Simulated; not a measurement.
Starting structure for O2 on the 1x1 (101) surface of anatase TiO2 (cut with top plane O), one in a 2x1 cell, started at the site 'top O'.

Host crystal: anatase TiO2, with a band gap (PBE, scalar-relativistic without spin-orbit coupling).

```yaml
crystal:
  lattice:
    - [7.59752, 0.00000, 0.00000]
    - [1.89938, 5.20899, 0.00000]
    - [0.00000, 0.00000, 28.50000]
  atoms:
    - { symbol: O, position: [0.14089, 0.43645, 0.33526] }
    - { symbol: O, position: [0.64089, 0.43645, 0.33526] }
    - { symbol: Ti, position: [0.06428, 0.74287, 0.36727] }
    - { symbol: Ti, position: [0.56428, 0.74287, 0.36727] }
    - { symbol: O, position: [0.28898, 0.84409, 0.35911] }
    - { symbol: O, position: [0.78898, 0.84409, 0.35911] }
    - { symbol: O, position: [0.46828, 0.12690, 0.38395] }
    - { symbol: O, position: [0.96828, 0.12690, 0.38395] }
    - { symbol: Ti, position: [0.19890, 0.20438, 0.38398] }
    - { symbol: Ti, position: [0.69890, 0.20438, 0.38398] }
    - { symbol: O, position: [0.11103, 0.55589, 0.41952] }
    - { symbol: O, position: [0.61103, 0.55589, 0.41952] }
    - { symbol: O, position: [0.21927, 0.12291, 0.45736] }
    - { symbol: O, position: [0.71927, 0.12291, 0.45736] }
    - { symbol: Ti, position: [0.13521, 0.45918, 0.48977] }
    - { symbol: Ti, position: [0.63521, 0.45918, 0.48977] }
    - { symbol: O, position: [0.36508, 0.53967, 0.49123] }
    - { symbol: O, position: [0.86508, 0.53967, 0.49123] }
    - { symbol: O, position: [0.04246, 0.83018, 0.50877] }
    - { symbol: O, position: [0.54246, 0.83018, 0.50877] }
    - { symbol: Ti, position: [0.27233, 0.91067, 0.51023] }
    - { symbol: Ti, position: [0.77233, 0.91067, 0.51023] }
    - { symbol: O, position: [0.18826, 0.24694, 0.54264] }
    - { symbol: O, position: [0.68826, 0.24694, 0.54264] }
    - { symbol: O, position: [0.29651, 0.81396, 0.58048] }
    - { symbol: O, position: [0.79651, 0.81396, 0.58048] }
    - { symbol: Ti, position: [0.20863, 0.16547, 0.61602] }
    - { symbol: Ti, position: [0.70863, 0.16547, 0.61602] }
    - { symbol: O, position: [0.43926, 0.24295, 0.61605] }
    - { symbol: O, position: [0.93926, 0.24295, 0.61605] }
    - { symbol: O, position: [0.11856, 0.52576, 0.64089] }
    - { symbol: O, position: [0.61856, 0.52576, 0.64089] }
    - { symbol: Ti, position: [0.34325, 0.62698, 0.63273] }
    - { symbol: Ti, position: [0.84325, 0.62698, 0.63273] }
    - { symbol: O, position: [0.26665, 0.93341, 0.66474] }
    - { symbol: O, position: [0.76665, 0.93341, 0.66474] }
    - { symbol: O, position: [0.26665, 0.93341, 0.72229] }
    - { symbol: O, position: [0.36537, 0.93341, 0.75738] }
```

These are PBE with D3(BJ) dispersion (plane waves to 420 eV, PAW) values and carry that method's errors.

Slab: 38 atoms, 9.4 Å thick at the start under the adsorbate (thin: gaps and levels are the slab's own); k 3x4x1, smearing 0.01 eV, dipole-corrected; 14 atoms held, the rest relaxed; no symmetry held; spin-polarised from one start with parallel moments (other orders not tried), no spin-orbit, no U. Held atoms (counted from 1): 1, 2, 3, 4, 5, 6, 7, 8, 9, 10, 11, 12, 13, 14.

Task: Which atoms move most when this structure relaxes, how far, and what energy is gained?

Result: the energy falls by 2.38 eV. The run ends with a moment of 2.0 μB a cell. At the end no host atom lies within bonding distance. In D3-corrected PBE this state lies 0.10 eV over the lowest of the starts that converged ('over Ti at depth 1.4 Å'). Moves over a fifth of the largest (Å, atoms counted from 1):

| atom | Δx | Δy | Δz |
|---|---|---|---|
| O37 | -0.44 | 0.01 | 1.42 |
| O38 | -0.06 | 0.48 | 0.35 |

Path of the relaxation:

```
step  E − E_final (eV)  largest force component (eV/Å)
----  ----------------  ------------------------------
1                2.384                           7.413
4                0.193                           0.809
7                0.017                           0.315
11               0.003                           0.010
14               0.002                           0.004
18               0.002                           0.174
21               0.001                           0.005
26               0.000                           0.006
```
